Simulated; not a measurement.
The structure below was relaxed with PBE (plane waves to 420 eV, PAW, no SOC).

```
SnSe2
1.0
   -3.39240     5.39923     3.38504
    3.39240    -5.39923     3.38504
    3.39240     5.39923    -3.38504
Se Sn
4 2
Cartesian
  1.99734   4.04308   0.00000
 -1.99734   4.04308   3.38504
  5.38974   1.35615   0.00000
  1.39506   1.35615   3.38504
  0.00000   0.00000   1.69252
  0.00000   0.00000   5.07757
```

Question: Find the space group and the Wyckoff positions.

Answer: Space group Ibam (No. 72); a = 6.785 Å, b = 10.798 Å, c = 6.770 Å, α = β = γ = 90.00°

| atom | site | symmetry | x | y | z |
|---|---|---|---|---|---|
| Se | 8j | ..m | 0.2944 | 0.3744 | 0.0000 |
| Sn | 4a | 222 | 0.0000 | 0.0000 | 0.2500 |

Stability against distortions was not tested. The cell was made from SiSe2 by this change: Si → Sn; the result is a hypothetical phase, not in the database extracts checked. No dispersion term is included, though the crystal is made of layers, chains or molecules, so its spacings can come out too wide.

The program is a code for electronic structure.
